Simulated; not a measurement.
Consider this model of molten Zr20O43Al2. The frame is taken from the liquid, at a set temperature of 3300 K (mean kinetic temperature of the stretch 3682 K), run with the CHGNet potential and a short-range wall. O atoms were pushed apart under 1.9 Å during the dynamics, to hinder bonds among them. The volume is set by the preparation, not predicted. It is a model cell: composition and starting density were chosen by hand, and all elements were melted together. The stretch lasted under a few ps.

```
Al2Zr20O43
1.0
    9.38895     0.00000     0.00000
    0.00000     9.38895     0.00000
    0.00000     0.00000     9.38895
Zr O Al
20 43 2
Direct
  0.96022   0.83579   0.86839
  0.55215   0.26382   0.42698
  0.80332   0.47577   0.44868
  0.79043   0.70015   0.15607
  0.79181   0.01291   0.54470
  0.51461   0.50432   0.04744
  0.47097   0.82429   0.31805
  0.36951   0.57008   0.50620
  0.63242   0.99104   0.96364
  0.03147   0.14066   0.79994
  0.88997   0.01081   0.20790
  0.46738   0.03748   0.68856
  0.01793   0.49001   0.82544
  0.17524   0.27936   0.41607
  0.10089   0.59392   0.19753
  0.32675   0.79075   0.88739
  0.28408   0.17121   0.07412
  0.70141   0.64567   0.71785
  0.35933   0.40624   0.76780
  0.15016   0.89183   0.56927
  0.20073   0.11498   0.24625
  0.71267   0.49766   0.02628
  0.87858   0.46731   0.64033
  0.54134   0.23439   0.65521
  0.35076   0.23018   0.48230
  0.70331   0.24016   0.00304
  0.36542   0.65315   0.33165
  0.67532   0.38662   0.29906
  0.22793   0.70858   0.52570
  0.86434   0.99908   0.94581
  0.12195   0.02205   0.00372
  0.32281   0.47833   0.97753
  0.30274   0.93281   0.43819
  0.98837   0.93912   0.70565
  0.48492   0.91204   0.12578
  0.59565   0.61699   0.18846
  0.61031   0.45645   0.79080
  0.50786   0.70408   0.96499
  0.12122   0.69541   0.77832
  0.41739   0.64029   0.72109
  0.90966   0.68040   0.68002
  0.89027   0.20920   0.16559
  0.07077   0.18683   0.60371
  0.98244   0.83634   0.12386
  0.98066   0.49870   0.04685
  0.72928   0.89810   0.18863
  0.41229   0.11916   0.91186
  0.88467   0.32395   0.86001
  0.26502   0.95277   0.74432
  0.78442   0.20473   0.47362
  0.25134   0.71145   0.08036
  0.20144   0.27423   0.85183
  0.58896   0.86707   0.70282
  0.71817   0.05165   0.76039
  0.58916   0.00948   0.45581
  0.18690   0.44893   0.62750
  0.61400   0.61836   0.51533
  0.77168   0.75578   0.89612
  0.97522   0.96253   0.44635
  0.99513   0.43722   0.39038
  0.22168   0.45924   0.27506
  0.91249   0.65737   0.29953
  0.44641   0.27205   0.18517
  0.67957   0.28395   0.81076
  0.83308   0.36812   0.09766
```

The numbers are results of PBE, scalar-relativistic without spin-orbit coupling (plane waves to 420 eV, PAW), not measurements. Sampling: the zone centre alone; Fermi-Dirac width 0.1 eV; no spin polarisation.

Q: What static pressure (without the ions' kinetic part) does the frame have on this sampling and cutoff?

A: 5.42 GPa

Q: What forces act on the atoms?

A: 
```
atom     Fx     Fy     Fz
----  -----  -----  -----
Zr1    1.69  -4.14   3.90
Zr2    2.24  -3.09  -4.22
Zr3    3.26   0.29  -0.62
Zr4   -2.59  -1.37  -5.51
Zr5    0.02   0.83   1.83
Zr6   -0.81  -0.60   1.82
Zr7    0.60   3.41  -1.52
Zr8   -1.06  -0.03   3.29
Zr9    2.18   0.27   1.57
Zr10   0.16   0.97   2.78
Zr11   6.89   1.43  -0.93
Zr12  -0.53  -1.67  -1.74
Zr13   0.80   0.68  -4.38
Zr14  -5.73   0.13  -2.31
Zr15   2.06   2.51  -0.12
Zr16  -0.50  -4.17   2.45
Zr17  -0.35   1.00  -0.20
Zr18  -1.47   0.44   0.96
Zr19  -1.09   0.82   1.63
Zr20   0.08  -1.38  -1.85
O21   -1.69   1.71   3.07
O22    6.01   0.00  -0.48
O23   -1.97  -2.39   1.15
O24    0.48   2.33   1.24
O25    2.67   0.04   1.71
O26   -3.72  -2.36  -1.84
O27    0.92   1.40  -3.03
O28   -0.35  -0.57   1.08
O29   -1.81  -0.92   0.58
O30   -1.92   2.97   2.50
O31    0.85   1.05  -2.90
O32   -1.92  -1.97  -4.04
O33    2.70   0.69  -0.94
O34   -1.31   3.99  -2.02
O35   -1.13   1.34  -0.15
O36   -0.19   4.70   5.85
O37   -1.67  -0.65   0.05
O38   -0.52   1.09  -2.03
O39    2.25   0.26   3.67
O40   -1.30  -1.84  -0.61
O41   -2.14   2.54   0.69
O42    1.53   0.36   1.40
O43    0.46  -0.33  -0.97
O44   -0.33  -2.04  -0.31
O45    0.17   0.18   0.20
O46   -3.71   0.28   0.57
O47    4.31  -2.27  -2.70
O48    1.49  -1.41  -1.18
O49    1.40   0.75  -0.41
O50   -1.01   0.53   0.38
O51   -1.65   0.36  -0.66
O52   -1.47   0.47   0.36
O53   -1.72  -1.27   0.24
O54   -1.01   3.92  -1.02
O55   -0.56   0.09  -0.21
O56    2.85  -0.53   0.66
O57    0.10  -0.25  -0.75
O58   -1.45  -0.30   2.11
O59   -1.76  -0.25  -2.39
O60    0.06  -1.37  -0.64
O61    1.80  -3.14   1.52
O62   -0.02  -0.98   3.43
O63   -0.08  -0.04   0.90
Al64   2.51  -1.07   1.22
Al65  -1.99  -1.44  -2.13
```
(forces in eV/Å)
